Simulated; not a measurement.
Given:

```yaml
crystal:
  lattice:
    - [0.00000, 3.22002, 3.22002]
    - [3.22002, 0.00000, 3.22002]
    - [3.22002, 3.22002, 0.00000]
  atoms:
    - { symbol: Br, position: [0.00000, 0.00000, 0.00000] }
    - { symbol: K, position: [0.50000, 0.50000, 0.50000] }
```

No spin polarisation.

Computed with DFT with r2SCAN, PAW potentials and a 500 eV plane-wave cutoff, no spin-orbit coupling. k-mesh 9×9×9 (Γ-centred); smearing 0.05 eV (Fermi–Dirac).

**Question.** What is the computed band gap?

**Answer.** 5.30 eV.

**Question.** What electron mass does the calculation give?

**Answer.** 0.37 mₑ (at Γ).

**Question.** Estimate the gap character.

**Answer.** Direct at Γ.

**Question.** Predict the width of the top valence band.

**Answer.** 0.61 eV.

Load acts through the strain it causes; cell and atoms are relaxed under it. Effective masses come from finite differences of ±0.01 Å⁻¹. Whether these cells are dynamically stable was not tested. The cell was made from KBr in the rock salt structure (space group Fm-3m, No. 225) by this change: pressure 1.5 GPa.
